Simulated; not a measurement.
Take KNbO3 (space group P4mm, No. 99) as the base.

```
CELL_PARAMETERS angstrom
      3.99203     0.00000     0.00000
      0.00000     3.99203     0.00000
      0.00000     0.00000     4.22854
ATOMIC_POSITIONS crystal
  Nb 0.50000 0.50000 0.45902
  K  0.00000 0.00000 0.94140
  O  0.50000 0.50000 0.89232
  O  0.50000 0.00000 0.40663
  O  0.00000 0.50000 0.40663
```

Cartesian axes are those of the cell as printed.

Computed with PBE (PAW, without spin-orbit coupling), earlier PAW set.

The change: an isotropic linear strain of −2.40 %, atoms relaxed at fixed cell.

Question: Predict the stress tensor and what it implies for the stiffness.

Answer: Stress of the strained cell less that of the base (GPa, compression positive):
```
  13.46    0.00    0.00
   0.00   13.46    0.00
   0.00    0.00    6.56
```

Then B = −ΔP/(ΔV/V₀) with ΔV/V₀ = -0.0703 gives secant stiffness values (nonlinear terms included at this strain): B (at held cell shape, above the free-shape value) ≈ 159 GPa.

As a check, the harmonic strain energy −½ V₀ Δσ:ε is 34 meV/atom; the computed energy rise is 31 meV/atom.

No phonon test of stability was made. This is not the structure that KNbO3 has at room temperature and ambient pressure.
